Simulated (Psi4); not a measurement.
Psi4 1.11, M06-L/def2-svpd: C=C(Cl)[C@H]([SiH3])C#N, 13 atoms. The geometry is a generated start, not checked to be a minimum at this level.

```
Property                                                 Result
-------------------------------  ------------------------------
task                                                   gradient
method                                                    m06-l
basis                                                 def2-svpd
memory                                                     7 GB
scf_type                                           df (default)
guess                            auto, which took SAD (default)
diis_max_vecs                                      10 (default)
scf_initial_accelerator                         adiis (default)
e_convergence                                   1e-08 (default)
d_convergence                                   1e-08 (default)
basis functions (reference run)                             199
grid points (reference run)                             2355547
```

```xyz
13

C      2.0059    -0.5349     0.0155
C      0.9347    -0.1451     0.7250
Cl     0.9390    -0.4725     2.4389
C     -0.2846     0.6119     0.2254
Si    -1.7470    -0.5012    -0.1872
C      0.0342     1.4599    -0.9394
N      0.2882     2.1318    -1.8519
H      2.0958    -0.3542    -1.0518
H      2.8380    -1.0538     0.4847
H     -0.6174     1.2922     1.0210
H     -2.1581    -1.2906     1.0037
H     -1.4074    -1.4522    -1.2787
H     -2.9212     0.3087    -0.6053
```

The reference run has dft_radial_points = 200, dft_spherical_points = 974, dft_pruning_scheme = none (default); it is not itself proven converged. Single runs; times are not shown.

Settings tried, all else as in the reference:
- dft_radial_points = 99, dft_spherical_points = 590, dft_pruning_scheme = robust
- dft_radial_points = 75 (default), dft_spherical_points = 434
- dft_radial_points = 99, dft_spherical_points = 590
- dft_radial_points = 150, dft_spherical_points = 770
- dft_radial_points = 25, dft_spherical_points = 50
- dft_radial_points = 35, dft_spherical_points = 110
- dft_radial_points = 50, dft_spherical_points = 194
- dft_radial_points = 75 (default), dft_spherical_points = 302 (default), dft_pruning_scheme = treutler
- dft_radial_points = 99, dft_spherical_points = 590, dft_pruning_scheme = treutler
- dft_radial_points = 75 (default), dft_spherical_points = 302 (default), dft_pruning_scheme = robust
- dft_radial_points = 75 (default), dft_spherical_points = 302 (default)

Task: Sort the settings: which keep to the reference within 1.0 meV/atom in energy, 10 meV/Å in forces (largest component), and which don't?

Result: Within it: dft_radial_points = 150, dft_spherical_points = 770; dft_radial_points = 99, dft_spherical_points = 590, dft_pruning_scheme = robust; dft_radial_points = 99, dft_spherical_points = 590. Outside: dft_radial_points = 75 (default), dft_spherical_points = 434; dft_radial_points = 75 (default), dft_spherical_points = 302 (default), dft_pruning_scheme = robust; dft_radial_points = 75 (default), dft_spherical_points = 302 (default); dft_radial_points = 75 (default), dft_spherical_points = 302 (default), dft_pruning_scheme = treutler; dft_radial_points = 99, dft_spherical_points = 590, dft_pruning_scheme = treutler; dft_radial_points = 50, dft_spherical_points = 194; dft_radial_points = 35, dft_spherical_points = 110; dft_radial_points = 25, dft_spherical_points = 50.

```
setting                                                                                                grid points  energy against the reference  difference in forces (largest component)
-----------------------------------------------------------------------------------------------------  -----------  ----------------------------  ----------------------------------------
the reference                                                                                              2355547                             —                                         —
dft_radial_points = 150, dft_spherical_points = 770                                                        1406309              −0.0019 meV/atom                                0.72 meV/Å
dft_radial_points = 99, dft_spherical_points = 590, dft_pruning_scheme = robust                             498753               −0.017 meV/atom                                 2.0 meV/Å
dft_radial_points = 99, dft_spherical_points = 590                                                          714519               −0.017 meV/atom                                 2.4 meV/Å
dft_radial_points = 75 (default), dft_spherical_points = 434                                                399466                +0.43 meV/atom                                  82 meV/Å
dft_radial_points = 75 (default), dft_spherical_points = 302 (default), dft_pruning_scheme = robust         190654                +0.33 meV/atom                                  82 meV/Å
dft_radial_points = 75 (default), dft_spherical_points = 302 (default)                                      278144                +0.29 meV/atom                                  82 meV/Å
dft_radial_points = 75 (default), dft_spherical_points = 302 (default), dft_pruning_scheme = treutler       152902                −0.65 meV/atom                                 120 meV/Å
dft_radial_points = 99, dft_spherical_points = 590, dft_pruning_scheme = treutler                           371145                 −1.0 meV/atom                                 130 meV/Å
dft_radial_points = 50, dft_spherical_points = 194                                                          120993                 +1.2 meV/atom                                 140 meV/Å
dft_radial_points = 35, dft_spherical_points = 110                                                           48133                  −70 meV/atom                                 690 meV/Å
dft_radial_points = 25, dft_spherical_points = 50                                                            15659                 +110 meV/atom                                1200 meV/Å
```

Total energies are compared; such shifts often cancel in part in energy differences. The gradients leave out the derivatives of the grid weights. The tolerance is a choice made for this comparison.
